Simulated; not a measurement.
Starting geometry of a relaxation of a model of amorphous B$_{30}$C$_{30}$, as a machine-learned potential (CHGNet) left it. It is a model cell: composition and starting density were chosen by hand, and all elements were melted together.

```
CELL_PARAMETERS angstrom
      8.02468     0.00000     0.00000
      0.00000     8.02468     0.00000
      0.00000     0.00000     8.02468
ATOMIC_POSITIONS crystal
  B  0.13043 0.21843 0.52246
  B  0.48316 0.81250 0.71728
  B  0.87800 0.74007 0.93905
  B  0.71501 0.38403 0.81661
  B  0.50859 0.60218 0.90426
  B  0.64850 0.77515 0.44920
  B  0.12460 0.53651 0.56955
  B  0.14044 0.10006 0.22214
  B  0.48707 0.85801 0.09650
  B  0.77745 0.96513 0.70551
  B  0.53472 0.53257 0.45861
  B  0.91071 0.98003 0.38013
  B  0.94616 0.34418 0.41890
  B  0.38238 0.34357 0.16865
  B  0.32553 0.52735 0.00714
  B  0.48086 0.50140 0.67856
  B  0.14884 0.86989 0.50641
  B  0.99115 0.93945 0.09496
  B  0.02116 0.31951 0.09635
  B  0.27402 0.87478 0.69262
  B  0.75322 0.71801 0.20401
  B  0.72234 0.09161 0.39485
  B  0.43346 0.00872 0.67656
  B  0.13929 0.55629 0.31242
  B  0.99820 0.16793 0.89120
  B  0.81227 0.49786 0.23231
  B  0.36219 0.74760 0.96253
  B  0.92863 0.33331 0.75316
  B  0.74508 0.25089 0.65834
  B  0.88860 0.76506 0.40072
  C  0.88845 0.85421 0.23091
  C  0.75779 0.92701 0.50981
  C  0.31780 0.15071 0.15704
  C  0.55377 0.30138 0.25201
  C  0.56374 0.80275 0.90260
  C  0.27896 0.45616 0.68732
  C  0.21392 0.44535 0.86561
  C  0.86905 0.12873 0.75970
  C  0.07727 0.68824 0.45659
  C  0.79611 0.59085 0.05360
  C  0.01824 0.37735 0.58547
  C  0.58655 0.13299 0.25396
  C  0.56052 0.66970 0.59395
  C  0.00080 0.43634 0.25271
  C  0.05563 0.81882 0.94859
  C  0.44577 0.61370 0.30630
  C  0.66331 0.40426 0.35562
  C  0.67940 0.51005 0.94707
  C  0.45939 0.04427 0.16130
  C  0.20414 0.81739 0.86581
  C  0.43059 0.19460 0.67916
  C  0.06223 0.36363 0.90452
  C  0.28778 0.27686 0.62553
  C  0.76815 0.27448 0.45420
  C  0.55404 0.74958 0.25650
  C  0.00073 0.12984 0.08164
  C  0.56396 0.31502 0.71438
  C  0.09554 0.04688 0.42141
  C  0.73701 0.83809 0.85242
  C  0.31576 0.52789 0.21291
```

All values below come from PBE, scalar-relativistic without spin-orbit coupling (plane waves to 420 eV, PAW). Sampling: one k-point at (1/4, 1/4, 1/4); Fermi-Dirac width 0.05 eV; no spin polarisation. The cell may change its volume, not its shape.

Bonds are counted up to B-B 2.04 Å, B-C 1.94 Å, C-C 1.78 Å.

Problem. What does the relaxation do?

Solution. The energy falls by 73 meV/atom in 26 steps, and the largest force component goes from 2.49 to 0.018 eV/Å. Self-consistency was reached. The volume changes by -2.5 %, to 503.8 Å³ (the energy change holds a step of up to some meV/atom where a fresh plane-wave basis is taken at the new cell). Stress components of up to 2.0 GPa stay. Mean coordination at one set of cut-offs (metal atoms count anions alone where O, N, F or Cl are present): B 4.13 to 4.00, C 3.67 to 3.73. A later run seeded with moments lost them.

Problem. Which 6 atoms move most, and how (Å, apart from the cell's own change and a common shift)?

Solution. 
```csv
atom,dx,dy,dz
C56,0.82,-0.11,-0.14
B1,-0.17,-0.04,0.44
B2,0.43,0.12,-0.11
B28,-0.09,0.36,-0.01
C31,-0.07,0.34,-0.09
B8,0.16,0.01,0.29
```
